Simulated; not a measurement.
Antifluorite Rb2S

Level of theory: HSE06 (plane waves, PAW).

Run with plane-wave cutoff 460 eV, 6×6×6 k mesh, Fermi–Dirac smearing 0.01 eV, scalar-relativistic PAW data made under PBE.

Cell (relaxed at this level):

```yaml
crystal:
  lattice:
    - [0.00000, 3.89114, 3.89114]
    - [3.89114, 0.00000, 3.89114]
    - [3.89114, 3.89114, 0.00000]
  atoms:
    - { symbol: Rb, position: [0.25000, 0.25000, 0.25000] }
    - { symbol: Rb, position: [0.75000, 0.75000, 0.75000] }
    - { symbol: S, position: [0.00000, 0.00000, 0.00000] }
```

| Quantity | Value |
|---|---|
| bulk modulus | 16.9 GPa |
| band gap | 2.90 eV (on the SCF k mesh) |
| smallest direct gap on the k points sampled | 3.28 eV |
| pressure derivative B′ of the bulk modulus | 4.5 |

Note: the volume lies 5 % above that of the published cell.

Spin–orbit coupling is not included.

Computed values are for the static lattice.

Computing time: very roughly 18 core-minutes.
